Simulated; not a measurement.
Given:

```yaml
crystal:
  lattice:
    - [0.03960, 2.04654, 2.05523]
    - [2.06270, 0.03071, 2.06412]
    - [2.07139, 2.06412, 0.02202]
  atoms:
    - { symbol: Al, position: [0.00000, 0.00000, 0.00000] }
```

No spin polarisation.

All numbers come from PBE, PAW, 420 eV (no SOC), earlier PAW set. Γ-centred 28×28×28 mesh, Fermi–Dirac width 0.1 eV.

**Question.** Estimate the band gap.

**Answer.** Zero.

**Question.** What is the computed space group?

**Answer.** P-1 (No. 2).

**Question.** Estimate the pressure (mean of the normal stresses, compression positive).

**Answer.** -2.6 GPa.

The cells carry an imposed strain or load. Stability against distortions was not tested. The cell was made from Al in the fcc (Cu type) structure (space group Fm-3m, No. 225) by this change: strain tensor (xx, yy, zz, yz, xz, xy) = (+1.33, +0.97, +1.40, +0.33, +0.77, +1.20) %.
